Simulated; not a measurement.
## What uniaxial strain ε_yy = +0.61 % does to HfO2

Take HfO$_{2}$ (space group P4_2/nmc, No. 137; a = 3.6048 Å, c = 5.2650 Å) as the base. Axes: x, y, z lie along a, b, c of the conventional cell.

The change: uniaxial strain ε_yy = +0.61 %, all other strain components held at zero, atoms relaxed at fixed cell.

The values are results of PBE (PAW, no SOC), earlier PAW set, not measurements. k-mesh 9×9×6 (Γ-centred); smearing 0.05 eV (Fermi–Dirac).

```json
[
 {"quantity": "volume per atom", "base": "11.40 Å³", "changed": "11.47 Å³", "shift": "+0.07 Å³"},
 {"quantity": "space group", "base": "P4_2/nmc (No. 137)", "changed": "Pmmn (No. 59)", "shift": "–"},
 {"quantity": "energy relative to the base (free energy F)", "base": "0 meV/atom", "changed": "+0.5 meV/atom", "shift": "+0.5 meV/atom"},
 {"quantity": "band gap", "base": "4.67 eV", "changed": "4.65 eV", "shift": "-0.02 eV"},
 {"quantity": "gap character", "base": "–", "changed": "indirect, Z → Γ", "shift": "–"},
 {"quantity": "stress (xx, yy, zz, yz, xz, xy; compression positive)", "base": "–", "changed": "(-1.36, -2.11, -0.35, 0.00, 0.00, 0.00) GPa", "shift": "–"}
]
```

Spin-orbit coupling, missing from the scalar runs, can matter with Hf. Stability against distortions was not tested. This is not the structure that HfO2 has at room temperature and ambient pressure. Labels are those of the standard path for the cell's own space group.
